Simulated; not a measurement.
Subject: the strain energy of Ge, cell A over cell B. The value is E(A) − E(B), in meV per atom.

A: diamond Ge squeezed mainly along the third cell vector, which lowers its symmetry to Imma (not the high-pressure Imma phase), 4 atoms in the cell: lattice held at the given values, k-point mesh 5×7×8 on the run's own vectors.
```xyz
4
Lattice="5.7635 0.0000 0.0000 0.0000 4.0754 0.0000 0.0000 0.0000 3.9276" Properties=species:S:1:pos:R:3 pbc="T T T"
Ge     0.0160     0.0000     0.0000
Ge     1.4249     2.0377     0.0000
Ge     2.8978     2.0377     1.9638
Ge     4.3066     4.0754     1.9638
```

B: Ge (diamond, Fd-3m), 2 atoms in the cell, k-point mesh 10×10×10 on the run's own vectors.
```
CELL_PARAMETERS angstrom
      0.00000     2.88099     2.88099
      2.88099     0.00000     2.88099
      2.88099     2.88099     0.00000
ATOMIC_POSITIONS crystal
  Ge 0.50000 0.50000 0.50000
  Ge 0.75000 0.75000 0.75000
```

Computed with an electronic-structure code (plane waves, PAW), its PAW set soft_1, cutoff 420 eV, 500 eV for r2SCAN. The structures are at rest with PBE, within the held lattices; other levels are single points on them. HSE06 runs on coarser k-point meshes, mended by the PBE difference between the two meshes. Neutral cells; Fermi-Dirac smearing of at most 0.05 eV in the solids, energies taken to zero width. The lattices are those relaxed with PBE or held as stated, so at other levels the solids can be strained, which adds to the spread. A dispersion term (D3(BJ), or D4 for r2SCAN) was computed beside these levels and is taken off wherever the name lacks it. Space groups of crystals are read within 0.01 Å. Nuclei at rest; no vibrational terms.

Levels: PBE, PBE+D3(BJ), LDA, r2SCAN, r2SCAN+D4, HSE06.

Do the levels agree on which is lower?

Ge (diamond, Fd-3m) (B): PBE (14); too close to call: PBE+D3(BJ) (4), r2SCAN (0), r2SCAN+D4 (-4), HSE06 (3); squeezed diamond Ge (A): LDA (-11) (values in meV/atom; within 4 meV/atom of zero counts as too close to call). The levels shown span 25 meV/atom, from LDA (-11) to PBE (14). They disagree on the sign, but this is no verdict on which phase is stable: B has PBE's relaxed lattice, which is too large for LDA, so squeezing it lowers the LDA energy. At its own relaxed lattice, LDA too would have diamond Ge resist a small strain.

The program is a first-principles code.
